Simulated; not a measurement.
Base system: BN in the zinc blende structure (space group F-43m, No. 216; a = 3.606 Å).

All numbers come from PBEsol (plane waves to 420 eV, PAW, no spin-orbit coupling).

Before the change:

* **Hole mass** (degenerate bands, along [100]): 0.51, 0.52, 0.52 mₑ (at Γ)

The change: every lattice vector is stretched by 3.00 %; the atoms relax in the strained cell.

### Question
What does the calculation give for the mean gap deformation potential ΔEg/Δln V and hole mass after the change?

### Answer
The mean gap deformation potential ΔEg/Δln V comes out as -1.1 eV (for the indirect gap, Γ to X); the hole mass (degenerate bands, along [100]) changes from 0.51, 0.52, 0.52 mₑ (at Γ) to 0.47, 0.55, 0.55 mₑ (at Γ).

Effective masses come from finite differences of ±0.01 Å⁻¹. Whether these cells are dynamically stable was not tested.

The program is an electronic-structure code.
